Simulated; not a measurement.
Take Tl in the hcp (Mg type) structure (space group P6_3/mmc, No. 194; relaxed with 0.1 eV smearing) as the base.

```yaml
crystal:
  lattice:
    - [3.47606, 0.00000, 0.00000]
    - [-1.73803, 3.01036, 0.00000]
    - [0.00000, 0.00000, 5.47151]
  atoms:
    - { symbol: Tl, position: [0.66667, 0.33333, 0.75000] }
    - { symbol: Tl, position: [0.33333, 0.66667, 0.25000] }
```

Cartesian axes are those of the cell as printed.

Level of theory: Kohn–Sham DFT with the PBEsol functional, run with PAW and 420 eV plane waves, no SOC.

The change: uniaxial strain ε_xx = +1.50 %, all other strain components held at zero; the atoms relax in the strained cell.

Task: Predict the stress tensor and what it implies for the stiffness.

Result: Stress of the strained cell less that of the base (GPa, compression positive):
```
   -0.6     0.0     0.0
    0.0    -0.5     0.0
    0.0     0.0    -0.4
```

Then −Δσ_ii/ε with ε = 0.0150 gives secant stiffness values (nonlinear terms included at this strain): C11 ≈ 37 GPa, C12 ≈ 33 GPa and C13 ≈ 29 GPa.

Whether these cells are dynamically stable was not tested.
